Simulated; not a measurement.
**Element substitutions in MoS2**

The parent structure is MoS₂ in the 2H-MoS2 type structure (space group P6_3/mmc, No. 194; a = 3.1732 Å, c = 12.4370 Å; layered, stacked along the Cartesian z axis).

Each row replaces one element on all its sites; cell and atoms are relaxed.

The values are results of DFT with r2SCAN+rVV10, PAW potentials and a 500 eV plane-wave cutoff, scalar-relativistic without spin-orbit coupling, earlier PAW set, not measurements.

```csv
variant,lattice parameter a,c/a ratio
base,3.173 Å,3.919
S → Pd,2.781 Å,4.804
Mo → Pb,3.825 Å,2.863
Mo → Re,3.242 Å,3.692
```

Other magnetic orders, which the real material may have, were not ruled out. Stability against distortions was not tested. As relaxed here, MoPd2, PbS2 and ReS2 are hypothetical phases, not in the database extracts checked. Spin-polarised in the final run: ReS2; the other runs are not. MoPd2 and PbS2 changed shape or symmetry markedly on relaxing and may have left the parent's structure type.
